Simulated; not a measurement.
Mg3Sb2: pressure series

Take Mg$_{3}$Sb$_{2}$ (space group P-3m1, No. 164) as the base.

```
CELL_PARAMETERS angstrom
      4.56691     0.00000     0.00000
     -2.28346     3.95506     0.00000
      0.00000     0.00000     7.24702
ATOMIC_POSITIONS crystal
  Sb 0.33333 0.66667 0.22875
  Sb 0.66667 0.33333 0.77125
  Mg 0.00000 0.00000 0.00000
  Mg 0.33333 0.66667 0.63354
  Mg 0.66667 0.33333 0.36646
```

Cell and atoms are relaxed at each pressure.

Method: r2SCAN, PAW, 500 eV (scalar-relativistic without spin-orbit coupling).

```tsv
P (GPa)	V (Å³/atom)
-2.00	27.480
-1.00	26.792
0.30	26.014
0.70	25.798
1.49	25.395
3.00	24.709
5.00	23.923
7.50	23.085
10.00	22.372
```

A third-order Birch–Murnaghan fit to these points gives V₀ = 26.18 Å³/atom, B₀ = 46 GPa and B₀′ = 4.2. At pressure 10 GPa the volume is 85.4 % of V₀.

Between the base and pressure 5 GPa the gap moves from 0.61 eV to 0.46 eV, a mean slope of -30 meV/GPa.

With Sb present, leaving out spin-orbit coupling can change the band edges. Load acts through the strain it causes; cell and atoms are relaxed under it. No phonon test of stability was made. No other phases were tried under pressure.
